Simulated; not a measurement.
## B with two functionals, tensor shear ε_xz = +0.62 %

The reference is a hypothetical α-gallium-type form of B at zero pressure, not the stable icosahedral phase (space group Cmce, No. 64; a = 2.938 Å, b = 5.324 Å, c = 3.264 Å). Axes: x, y, z lie along a, b, c of the conventional cell.

(Cell as relaxed with PBE.)

Levels (PAW): PBE (420 eV, without spin-orbit coupling); PBEsol (420 eV, no SOC).

Each level relaxes its own structure.

```json
[
 {"base": "volume per atom", "PBE": "6.38 Å³", "PBEsol": "6.30 Å³"},
 {"base": "band gap", "PBE": "zero", "PBEsol": "zero"}
]
```

Modification: tensor shear ε_xz = +0.62 % (engineering shear γ = 0.0124); the atoms relax in the strained cell.

```tsv
quantity	PBE	PBEsol
pressure	0.0 GPa	?
space group	C2/c (No. 15)	?
shortest interatomic distance	1.762 Å	?
energy relative to the base (free energy F)	+1.1 meV/atom	?
```

Task: Given the PBE results, estimate those of PBEsol.

Result: 
- pressure, PBEsol: 0.0 GPa
- space group, PBEsol: C2/c (No. 15)
- shortest interatomic distance, PBEsol: 1.757 Å
- energy relative to the base (free energy F), PBEsol: +1.1 meV/atom

PBE's shortest interatomic distance lies 0.004 Å above PBEsol's (0.2 %); the two agree on the pressure, space group and energy relative to the base. Neither level is exact; PBEsol is the comparison here, not a measurement.

For a metal this mesh is rough: anisotropic stresses are uncertain by several tenths of a GPa, and small strain energies follow. No symmetry-breaking start was tried, so stability is untested.
